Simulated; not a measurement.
AlAs, alloy series

Take AlAs in the zinc blende structure (space group F-43m, No. 216; a = 5.728 Å) as the base.

The other end (x = 1) is SiAs in the zinc blende structure (space group F-43m, No. 216; a hypothetical phase, not in the database extracts checked): 23.53 Å³/atom, gap zero; this end may not be an ambient phase.

Si replaces a fraction x of Al; each row is one arrangement (x, atoms in the cell, starting space group or random), fully relaxed.

All numbers come from PBE (PAW; 420 eV plane waves; spin-orbit coupling left out).

Notes on the quantities. mixing energy: to 0.01 eV only: unlike meshes or grids; against an end that may be hypothetical.

```
case                          mixing energy     density
----------------------------  -------------  ----------
base                                      –  3.60 g/cm³
x(Si) = 0.333, 6 atoms, Imm2   0.00 eV/atom  3.70 g/cm³
x(Si) = 0.5, 8 atoms, I-42d   +0.04 eV/atom  3.63 g/cm³
x(Si) = 0.75, 8 atoms, P-43m   0.00 eV/atom  3.66 g/cm³
```

These are small ordered cells, not random alloys; other orderings at the same x differ. Whether these cells are dynamically stable was not tested. The final runs are not spin-polarised. An odd electron count without spin: Al2SiAs3, SiAs and AlSi3As4. Under x(Si) = 0.333, 6 atoms, Imm2 the cell changed shape so far that it is another structure.
